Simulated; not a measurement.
The reference is BP in the zinc blende structure (space group F-43m, No. 216; a = 4.5485 Å). Axes: x, y, z lie along the cube axes.

Computed with plane-wave PAW DFT at the PBE level (unnamed code 420 eV), scalar-relativistic without spin-orbit coupling.

A first run, uniaxial strain ε_xx = −1.91 %, gives secant values C11 ≈ 350 GPa and C12 ≈ 81 GPa from its stress. A second run applies isotropic strain −1.87 %.

Q: What does linear elasticity predict for the bulk modulus −ΔP/(ΔV/V₀) in the second run, and what does the run give?

A: Linear elasticity: (C11 + 2 C12)/3 = 170 GPa. The run gives 190 GPa; any difference comes from nonlinear terms at these strains and numerical noise.

Stability against distortions was not tested.
